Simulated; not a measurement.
Consider this model of molten silicon oxynitride (Si$_{30}$O$_{12}$N$_{32}$). The frame is taken from the liquid, at a set temperature of 3300 K (mean kinetic temperature of the stretch 3400 K), run with the CHGNet potential and a short-range wall. O and N atoms were pushed apart under 1.9 Å during the dynamics, to hinder bonds among them. The volume is set by the preparation, not predicted. It is a model cell: composition and starting density were chosen by hand, and all elements were melted together. Levels lie close to the Fermi energy in this frame, and no moments were tried. The stretch lasted under a few ps.

```yaml
crystal:
  lattice:
    - [10.02885, 0.00000, 0.00000]
    - [0.00000, 10.02885, 0.00000]
    - [0.00000, 0.00000, 10.02885]
  atoms:
    - { symbol: Si, position: [0.25262, 0.66166, 0.09646] }
    - { symbol: Si, position: [0.58233, 0.08228, 0.56064] }
    - { symbol: Si, position: [0.66446, 0.71509, 0.20393] }
    - { symbol: Si, position: [0.70552, 0.56563, 0.58717] }
    - { symbol: Si, position: [0.95021, 0.34027, 0.85121] }
    - { symbol: Si, position: [0.56678, 0.81161, 0.76647] }
    - { symbol: Si, position: [0.77943, 0.19284, 0.32361] }
    - { symbol: Si, position: [0.89903, 0.42103, 0.16549] }
    - { symbol: Si, position: [0.19638, 0.41906, 0.88244] }
    - { symbol: Si, position: [0.74317, 0.53311, 0.03494] }
    - { symbol: Si, position: [0.90645, 0.14489, 0.06874] }
    - { symbol: Si, position: [0.59871, 0.38118, 0.55722] }
    - { symbol: Si, position: [0.85683, 0.97820, 0.80413] }
    - { symbol: Si, position: [0.50298, 0.82635, 0.07257] }
    - { symbol: Si, position: [0.72376, 0.26634, 0.76192] }
    - { symbol: Si, position: [0.21433, 0.11326, 0.87290] }
    - { symbol: Si, position: [0.26091, 0.80028, 0.26914] }
    - { symbol: Si, position: [0.90593, 0.78176, 0.73349] }
    - { symbol: Si, position: [0.02299, 0.52051, 0.64125] }
    - { symbol: Si, position: [0.46776, 0.28195, 0.99828] }
    - { symbol: Si, position: [0.92243, 0.70114, 0.20249] }
    - { symbol: Si, position: [0.36510, 0.54218, 0.43118] }
    - { symbol: Si, position: [0.96371, 0.43793, 0.41121] }
    - { symbol: Si, position: [0.37340, 0.83911, 0.53290] }
    - { symbol: Si, position: [0.50625, 0.52152, 0.84311] }
    - { symbol: Si, position: [0.70748, 0.98849, 0.25606] }
    - { symbol: Si, position: [0.07645, 0.90539, 0.02789] }
    - { symbol: Si, position: [0.17331, 0.94228, 0.71519] }
    - { symbol: Si, position: [0.59696, 0.40503, 0.24918] }
    - { symbol: Si, position: [0.00800, 0.66305, 0.91144] }
    - { symbol: O, position: [0.54936, 0.23270, 0.63204] }
    - { symbol: O, position: [0.65452, 0.05871, 0.40620] }
    - { symbol: O, position: [0.55454, 0.89038, 0.92229] }
    - { symbol: O, position: [0.25282, 0.07526, 0.71556] }
    - { symbol: O, position: [0.54634, 0.65749, 0.76985] }
    - { symbol: O, position: [0.07877, 0.40440, 0.53256] }
    - { symbol: O, position: [0.59755, 0.52983, 0.96688] }
    - { symbol: O, position: [0.34875, 0.15745, 0.97029] }
    - { symbol: O, position: [0.48610, 0.30940, 0.14544] }
    - { symbol: O, position: [0.17172, 0.96719, 0.89048] }
    - { symbol: O, position: [0.58427, 0.32182, 0.87604] }
    - { symbol: O, position: [0.21807, 0.83183, 0.62382] }
    - { symbol: N, position: [0.70969, 0.31130, 0.41961] }
    - { symbol: N, position: [0.75118, 0.82383, 0.80748] }
    - { symbol: N, position: [0.86443, 0.07221, 0.21475] }
    - { symbol: N, position: [0.85248, 0.52699, 0.50713] }
    - { symbol: N, position: [0.12652, 0.26924, 0.90755] }
    - { symbol: N, position: [0.94918, 0.01270, 0.96630] }
    - { symbol: N, position: [0.99517, 0.94652, 0.71020] }
    - { symbol: N, position: [0.37181, 0.76760, 0.00978] }
    - { symbol: N, position: [0.51753, 0.90601, 0.61838] }
    - { symbol: N, position: [0.85653, 0.23744, 0.92925] }
    - { symbol: N, position: [0.14008, 0.98995, 0.34659] }
    - { symbol: N, position: [0.70022, 0.44560, 0.72854] }
    - { symbol: N, position: [0.78471, 0.11438, 0.69750] }
    - { symbol: N, position: [0.93297, 0.66210, 0.58983] }
    - { symbol: N, position: [0.57400, 0.94276, 0.18302] }
    - { symbol: N, position: [0.14985, 0.58563, 0.98131] }
    - { symbol: N, position: [0.72246, 0.38644, 0.12952] }
    - { symbol: N, position: [0.08747, 0.78612, 0.12992] }
    - { symbol: N, position: [0.56498, 0.61260, 0.29933] }
    - { symbol: N, position: [0.04270, 0.47075, 0.78382] }
    - { symbol: N, position: [0.84764, 0.70479, 0.04546] }
    - { symbol: N, position: [0.94529, 0.28421, 0.33766] }
    - { symbol: N, position: [0.81685, 0.81145, 0.27946] }
    - { symbol: N, position: [0.97947, 0.53561, 0.26591] }
    - { symbol: N, position: [0.91453, 0.49151, 0.98624] }
    - { symbol: N, position: [0.99222, 0.26360, 0.18523] }
    - { symbol: N, position: [0.41671, 0.66180, 0.53509] }
    - { symbol: N, position: [0.47288, 0.38644, 0.39580] }
    - { symbol: N, position: [0.30028, 0.61272, 0.26263] }
    - { symbol: N, position: [0.36132, 0.42606, 0.86390] }
    - { symbol: N, position: [0.35169, 0.90439, 0.37506] }
    - { symbol: N, position: [0.16236, 0.08665, 0.40952] }
```

Method: PBE, scalar-relativistic without spin-orbit coupling (plane waves to 420 eV, PAW). Sampling: the zone centre alone; Fermi-Dirac width 0.1 eV; no spin polarisation. One k-point is coarse where levels lie close to the Fermi energy, as here: forces can move by some tenths of an eV/Å on a denser mesh.

Q: What static pressure (without the ions' kinetic part) does the frame have on this sampling and cutoff?

A: -2.01 GPa

Q: Give the forces on the atoms.

A: 
```json
[
 {"atom": "Si1", "Fx": "0.36", "Fy": "-0.77", "Fz": "-2.27"},
 {"atom": "Si2", "Fx": "2.10", "Fy": "-2.21", "Fz": "2.02"},
 {"atom": "Si3", "Fx": "0.20", "Fy": "0.71", "Fz": "1.96"},
 {"atom": "Si4", "Fx": "0.20", "Fy": "1.55", "Fz": "0.05"},
 {"atom": "Si5", "Fx": "1.85", "Fy": "1.48", "Fz": "2.41"},
 {"atom": "Si6", "Fx": "2.93", "Fy": "5.08", "Fz": "2.31"},
 {"atom": "Si7", "Fx": "3.53", "Fy": "3.56", "Fz": "2.22"},
 {"atom": "Si8", "Fx": "2.87", "Fy": "-2.80", "Fz": "-2.24"},
 {"atom": "Si9", "Fx": "-1.09", "Fy": "3.61", "Fz": "1.05"},
 {"atom": "Si10", "Fx": "1.63", "Fy": "1.60", "Fz": "-1.79"},
 {"atom": "Si11", "Fx": "1.00", "Fy": "1.27", "Fz": "-0.82"},
 {"atom": "Si12", "Fx": "-1.85", "Fy": "-1.95", "Fz": "-5.27"},
 {"atom": "Si13", "Fx": "-1.97", "Fy": "5.73", "Fz": "1.46"},
 {"atom": "Si14", "Fx": "5.40", "Fy": "3.80", "Fz": "-0.20"},
 {"atom": "Si15", "Fx": "-0.02", "Fy": "0.16", "Fz": "3.35"},
 {"atom": "Si16", "Fx": "3.78", "Fy": "9.97", "Fz": "2.17"},
 {"atom": "Si17", "Fx": "2.21", "Fy": "1.01", "Fz": "3.91"},
 {"atom": "Si18", "Fx": "1.17", "Fy": "-4.06", "Fz": "-2.91"},
 {"atom": "Si19", "Fx": "-1.58", "Fy": "2.17", "Fz": "-6.76"},
 {"atom": "Si20", "Fx": "-2.32", "Fy": "-1.52", "Fz": "-7.24"},
 {"atom": "Si21", "Fx": "0.75", "Fy": "1.18", "Fz": "0.00"},
 {"atom": "Si22", "Fx": "3.06", "Fy": "0.30", "Fz": "-3.13"},
 {"atom": "Si23", "Fx": "0.37", "Fy": "0.12", "Fz": "-0.56"},
 {"atom": "Si24", "Fx": "0.91", "Fy": "-3.31", "Fz": "-1.46"},
 {"atom": "Si25", "Fx": "-0.88", "Fy": "-3.19", "Fz": "-1.93"},
 {"atom": "Si26", "Fx": "2.71", "Fy": "-4.87", "Fz": "-0.61"},
 {"atom": "Si27", "Fx": "-2.74", "Fy": "3.54", "Fz": "-3.98"},
 {"atom": "Si28", "Fx": "-5.93", "Fy": "-0.03", "Fz": "0.86"},
 {"atom": "Si29", "Fx": "-2.65", "Fy": "1.57", "Fz": "3.76"},
 {"atom": "Si30", "Fx": "-1.56", "Fy": "-2.25", "Fz": "2.99"},
 {"atom": "O31", "Fx": "-0.11", "Fy": "-0.50", "Fz": "-0.51"},
 {"atom": "O32", "Fx": "0.98", "Fy": "-0.10", "Fz": "0.34"},
 {"atom": "O33", "Fx": "-0.49", "Fy": "-0.64", "Fz": "-1.97"},
 {"atom": "O34", "Fx": "1.26", "Fy": "3.33", "Fz": "-0.61"},
 {"atom": "O35", "Fx": "-1.77", "Fy": "-0.70", "Fz": "-0.59"},
 {"atom": "O36", "Fx": "-0.29", "Fy": "1.99", "Fz": "-0.69"},
 {"atom": "O37", "Fx": "0.99", "Fy": "1.98", "Fz": "2.84"},
 {"atom": "O38", "Fx": "1.11", "Fy": "0.33", "Fz": "-0.51"},
 {"atom": "O39", "Fx": "0.64", "Fy": "1.23", "Fz": "3.36"},
 {"atom": "O40", "Fx": "0.31", "Fy": "-5.79", "Fz": "2.42"},
 {"atom": "O41", "Fx": "-0.87", "Fy": "-4.05", "Fz": "1.59"},
 {"atom": "O42", "Fx": "3.10", "Fy": "-2.42", "Fz": "-2.33"},
 {"atom": "N43", "Fx": "-1.41", "Fy": "1.87", "Fz": "0.21"},
 {"atom": "N44", "Fx": "2.97", "Fy": "1.81", "Fz": "-2.66"},
 {"atom": "N45", "Fx": "-6.05", "Fy": "-1.39", "Fz": "2.84"},
 {"atom": "N46", "Fx": "0.29", "Fy": "-0.17", "Fz": "0.67"},
 {"atom": "N47", "Fx": "-0.75", "Fy": "-2.18", "Fz": "-1.39"},
 {"atom": "N48", "Fx": "-0.66", "Fy": "-0.86", "Fz": "0.87"},
 {"atom": "N49", "Fx": "-0.04", "Fy": "-3.29", "Fz": "-0.59"},
 {"atom": "N50", "Fx": "-6.32", "Fy": "-3.48", "Fz": "1.60"},
 {"atom": "N51", "Fx": "-0.55", "Fy": "1.11", "Fz": "0.45"},
 {"atom": "N52", "Fx": "-3.38", "Fy": "-1.65", "Fz": "0.95"},
 {"atom": "N53", "Fx": "0.35", "Fy": "7.14", "Fz": "4.08"},
 {"atom": "N54", "Fx": "-0.02", "Fy": "-1.89", "Fz": "-1.69"},
 {"atom": "N55", "Fx": "-2.61", "Fy": "-0.32", "Fz": "0.42"},
 {"atom": "N56", "Fx": "1.88", "Fy": "-0.21", "Fz": "1.56"},
 {"atom": "N57", "Fx": "-1.78", "Fy": "-1.54", "Fz": "-1.68"},
 {"atom": "N58", "Fx": "2.10", "Fy": "-1.90", "Fz": "-0.88"},
 {"atom": "N59", "Fx": "2.36", "Fy": "1.30", "Fz": "2.28"},
 {"atom": "N60", "Fx": "2.03", "Fy": "-3.85", "Fz": "4.59"},
 {"atom": "N61", "Fx": "2.29", "Fy": "-1.92", "Fz": "-2.22"},
 {"atom": "N62", "Fx": "2.91", "Fy": "-0.86", "Fz": "3.81"},
 {"atom": "N63", "Fx": "-1.14", "Fy": "-1.39", "Fz": "0.30"},
 {"atom": "N64", "Fx": "-1.93", "Fy": "-2.56", "Fz": "-2.80"},
 {"atom": "N65", "Fx": "-2.68", "Fy": "-0.33", "Fz": "0.18"},
 {"atom": "N66", "Fx": "-0.91", "Fy": "1.90", "Fz": "-0.31"},
 {"atom": "N67", "Fx": "-1.73", "Fy": "-2.02", "Fz": "-0.69"},
 {"atom": "N68", "Fx": "0.08", "Fy": "3.30", "Fz": "-1.18"},
 {"atom": "N69", "Fx": "-1.74", "Fy": "0.63", "Fz": "-0.06"},
 {"atom": "N70", "Fx": "-0.72", "Fy": "1.60", "Fz": "2.17"},
 {"atom": "N71", "Fx": "-1.89", "Fy": "2.14", "Fz": "-0.38"},
 {"atom": "N72", "Fx": "2.20", "Fy": "0.81", "Fz": "0.67"},
 {"atom": "N73", "Fx": "-0.31", "Fy": "-2.43", "Fz": "0.16"},
 {"atom": "N74", "Fx": "-2.16", "Fy": "-5.51", "Fz": "-3.95"}
]
```
(forces in eV/Å)
